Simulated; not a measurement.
We consider rutile FeF2, described by PBE-D4 (plane waves, PAW).

Numerical settings: plane-wave cutoff 520 eV, 12×12×16 k mesh (along the axes of the cell as run), Fermi–Dirac smearing 0.05 eV, spin-polarised with parallel moments, scalar-relativistic PAW data made under PBE.

Energies at three volumes about the minimum:

| V (Å³/atom) | E − E_lowest (meV/atom) |
|---|---|
| 12.106 | 1.59 |
| 12.353 | 0.00 |
| 12.600 | 1.49 |

Question: Fit a parabola by hand: where is the minimum, and what is the bulk modulus?

Answer: Slopes: (0.00 − 1.59)/(12.353 − 12.106) = -6.437 and (1.49 − 0.00)/(12.600 − 12.353) = 6.032 meV/Å³. Curvature E″ = 2 × (6.032 − (-6.437))/(12.600 − 12.106) = 50.482 meV/Å⁶. From the middle of the first interval, the slope vanishes at V0 = 12.2295 − (-6.437)/50.482 = 12.357 Å³/atom. B = V0 E″ = 12.357 × 50.482 meV/Å³ × 0.1602 GPa per meV/Å³ = 99.9 GPa. The full Birch–Murnaghan fit to all volumes gives V0 = 12.353 Å³/atom and B0 = 99.9 GPa.

Shape and atoms are relaxed at each volume.

Note: the magnetic order was assumed, not searched for or taken from measurement; the relaxation could not lower the start's symmetry, so the cell can be a saddle point above a distorted one; without U or exact exchange, gaps and moments of open d shells tend to come out too small; the bulk modulus comes from volumes at which shape and atoms were relaxed.

The program is an electronic-structure code.
